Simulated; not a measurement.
Structure of liquid or glassy (it is in mid-quench) Si24O48Mg (periodic cell): The frame is taken from the quench, at a set temperature of 2537 K (mean kinetic temperature of the ramp that ends there 2717 K), run with the CHGNet potential and a short-range wall. O atoms were pushed apart under 1.9 Å during the dynamics, to hinder bonds among them. The volume is set by the preparation, not predicted. It is a model cell: composition and starting density were chosen by hand, and all elements were melted together. Formal charges leave 2 electrons over. The stretch lasted under a few ps.

```
MgO48Si24
1.0
   10.31426     0.00000     0.00000
    0.00000    10.31426     0.00000
    0.00000     0.00000    10.31426
Si O Mg
24 48 1
Direct
  0.87971   0.84144   0.14047
  0.88948   0.09560   0.47559
  0.54041   0.64543   0.10657
  0.31767   0.96292   0.80350
  0.80318   0.15177   0.71288
  0.63276   0.65489   0.62723
  0.13440   0.45823   0.78534
  0.63153   0.02168   0.13591
  0.93876   0.58450   0.62247
  0.23828   0.48391   0.38770
  0.59961   0.49819   0.36051
  0.21187   0.29320   0.19313
  0.34837   0.74393   0.31710
  0.00049   0.32090   0.02386
  0.56219   0.85428   0.88948
  0.44099   0.43997   0.56657
  0.28510   0.90179   0.51766
  0.76335   0.24871   0.22684
  0.36963   0.43809   0.95457
  0.35760   0.01588   0.27554
  0.00430   0.32882   0.61114
  0.51397   0.22966   0.76856
  0.99662   0.02624   0.90298
  0.00311   0.82241   0.41100
  0.87128   0.17926   0.32317
  0.14166   0.88923   0.43497
  0.76439   0.11699   0.56033
  0.18941   0.33055   0.34678
  0.62704   0.53659   0.19252
  0.28395   0.47421   0.54544
  0.66544   0.59958   0.44597
  0.05568   0.42497   0.91810
  0.89447   0.28266   0.73491
  0.96944   0.78437   0.25868
  0.00046   0.17702   0.93385
  0.01796   0.15305   0.52255
  0.46460   0.33471   0.86434
  0.97150   0.44661   0.51865
  0.85607   0.71264   0.06601
  0.15947   0.95361   0.86207
  0.21912   0.61842   0.30185
  0.77515   0.62611   0.65691
  0.06994   0.29750   0.14830
  0.68490   0.17359   0.10793
  0.59098   0.75503   0.01479
  0.30191   0.14314   0.19371
  0.48833   0.71725   0.23844
  0.30865   0.38604   0.08409
  0.29638   0.87227   0.22589
  0.35243   0.03440   0.43637
  0.74054   0.91060   0.21906
  0.44520   0.45522   0.41015
  0.48879   0.30635   0.62808
  0.66891   0.21239   0.77147
  0.48076   0.51374   0.02540
  0.37594   0.78328   0.47242
  0.65358   0.98270   0.97877
  0.61223   0.79895   0.74850
  0.03506   0.58176   0.73868
  0.86100   0.34305   0.08658
  0.49753   0.03143   0.22191
  0.41840   0.90992   0.90117
  0.29181   0.88556   0.66267
  0.98343   0.69171   0.51821
  0.67024   0.35249   0.32046
  0.13543   0.32707   0.68196
  0.89134   0.01482   0.79064
  0.95837   0.94190   0.03253
  0.52611   0.54099   0.66043
  0.28914   0.49705   0.83245
  0.86956   0.92389   0.44467
  0.37946   0.10895   0.75414
  0.80656   0.53849   0.14110
```

Calculation: PBE, scalar-relativistic without spin-orbit coupling (plane waves to 420 eV, PAW). Sampling: the zone centre alone; Fermi-Dirac width 0.1 eV; no spin polarisation.

Q: What static pressure (without the ions' kinetic part) does the frame have on this sampling and cutoff?

A: -2.51 GPa

Q: List the forces that the calculation returns.

A: 
```
atom     Fx     Fy     Fz
----  -----  -----  -----
Si1   -0.95   2.24  -0.53
Si2   -1.74  -4.35  -6.05
Si3   -0.96  -2.93   0.39
Si4   -5.08   3.68  -2.17
Si5    0.83  -0.99   1.84
Si6   -2.48   1.85  -0.87
Si7    1.34   0.48   0.99
Si8    2.35  -2.32  -0.64
Si9   -3.77   1.89  -4.05
Si10   0.15  -1.12   1.47
Si11   0.44  -3.24  -4.64
Si12   6.55  -2.95  -0.20
Si13  -0.79   0.46  -1.90
Si14  -2.60  -2.90  -7.63
Si15   4.25   0.68   1.52
Si16  -0.79  -0.03   3.36
Si17  -0.89   2.89  -4.94
Si18   0.39   1.13   0.24
Si19   2.37  -2.25  -2.53
Si20  -2.67   1.19   0.06
Si21  -3.74  -6.71  -0.69
Si22  -3.24  -1.52  -2.39
Si23   3.01  -2.32   1.60
Si24  -4.06  -0.29   1.26
O25   -1.44  -0.29   0.01
O26    1.19  -0.05   1.45
O27   -1.11   0.78   2.46
O28    1.50   2.38   0.17
O29    0.75   0.94   1.14
O30   -1.55   0.77   0.62
O31    0.30   1.88   2.34
O32   -0.11  -0.40   1.30
O33    0.92   0.60  -3.15
O34    1.55   0.45   2.10
O35    0.87   3.02   2.10
O36    2.44   3.89   2.65
O37   -1.36   1.20   3.34
O38   -1.13   1.67   0.84
O39   -1.36  -3.32  -0.64
O40   -0.06   1.82  -0.05
O41    2.34   0.73   0.79
O42    6.48  -1.98   1.26
O43    1.78  -0.94   3.37
O44    0.34  -0.01   2.80
O45   -0.52  -0.30  -1.35
O46   -3.02   2.59   0.20
O47   -2.26  -0.47   1.01
O48   -3.93  -2.82   3.28
O49    0.60  -0.18   1.61
O50   -1.04  -1.74   0.26
O51   -0.07   1.66  -2.71
O52    3.20   0.55  -3.68
O53   -0.32  -0.91  -1.11
O54   -0.16  -1.62   0.73
O55    1.45   4.71   0.33
O56    0.56  -2.38  -2.69
O57   -2.51  -1.58  -1.18
O58   -0.76  -0.54   0.28
O59    2.58  -1.43   1.79
O60   -3.39   1.87   1.92
O61    4.56  -0.72  -1.41
O62    0.36  -1.76   1.46
O63    0.26   0.36   4.64
O64    0.61   2.04  -1.74
O65    1.23  -0.89  -0.29
O66    2.79   2.21   3.03
O67   -2.77   2.00  -3.09
O68   -0.60  -0.31   1.10
O69   -0.66   0.55  -0.72
O70   -3.03   0.22  -0.63
O71    3.47   2.04   0.68
O72    1.90   0.25   0.95
Mg73   1.21   0.88  -1.08
```
(forces in eV/Å)
